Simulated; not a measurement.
# A computed series for BeTe: response to strain

Start from BeTe in the zinc blende structure (space group F-43m, No. 216).

```
CELL_PARAMETERS angstrom
      0.00000     2.83183     2.83183
      2.83183     0.00000     2.83183
      2.83183     2.83183     0.00000
ATOMIC_POSITIONS crystal
  Te 0.75000 0.75000 0.75000
  Be 0.00000 0.00000 0.00000
```

Cartesian axes are those of the cell as printed.

Strains are applied to the cell and any free atomic positions relax; under biaxial strain the out-of-plane vector relaxes too; under stress the whole cell relaxes.

The values are results of plane-wave PAW DFT at the PBE level (unnamed code 420 eV), spin-orbit coupling left out, not measurements.

Notes on the quantities. energy relative to the base: free energy F.

| variant | gap character | smallest direct gap | energy relative to the base | band gap | volume per atom |
|---|---|---|---|---|---|
| base | – | 3.64 eV | 0 meV/atom | 2.03 eV | 22.71 Å³ |
| biaxial strain +1.02 %, plane normal [001], relaxed out of plane | indirect, Γ → M | 3.55 eV | +1.5 meV/atom | 1.92 eV | 23.00 Å³ |
| biaxial strain +4.51 %, plane normal [001], relaxed out of plane | indirect, Γ → M | 3.07 eV | +27 meV/atom | 1.62 eV | 23.93 Å³ |
| biaxial strain −0.90 %, plane normal [111], relaxed out of plane | indirect, Γ → F | 3.48 eV | +1.6 meV/atom | 1.96 eV | 22.38 Å³ |
| biaxial strain +0.55 %, plane normal [111], relaxed out of plane | indirect, Γ → F | 3.56 eV | +0.6 meV/atom | 2.01 eV | 22.91 Å³ |
| uniaxial strain ε_yy = +5.81 % | indirect, Γ → X | 3.18 eV | +22 meV/atom | 1.94 eV | 24.03 Å³ |
| uniaxial stress, 1 GPa tension along x | indirect, Γ → X | 3.60 eV | +0.9 meV/atom | 1.98 eV | 22.84 Å³ |
| tensor shear ε_yz = −3.44 % | indirect, Γ → X | 2.88 eV | +17 meV/atom | 1.52 eV | 22.68 Å³ |
| uniaxial stress, 8 GPa tension along z | indirect, Γ → X | 2.98 eV | +55 meV/atom | 1.69 eV | 23.93 Å³ |
| uniaxial stress, 1 GPa compression along x | indirect, Γ → M | 3.56 eV | +0.9 meV/atom | (withheld) | (withheld) |

Problem. What belongs in the blanks?

Solution. 
- uniaxial stress, 1 GPa compression along x, band gap: 1.88 eV
- uniaxial stress, 1 GPa compression along x, volume per atom: 22.58 Å³

Spin-orbit coupling, missing from the scalar runs, can matter with Te. Beyond what the load breaks, stability against distortions was not tested. k-point labels follow each cell's own Brillouin zone.
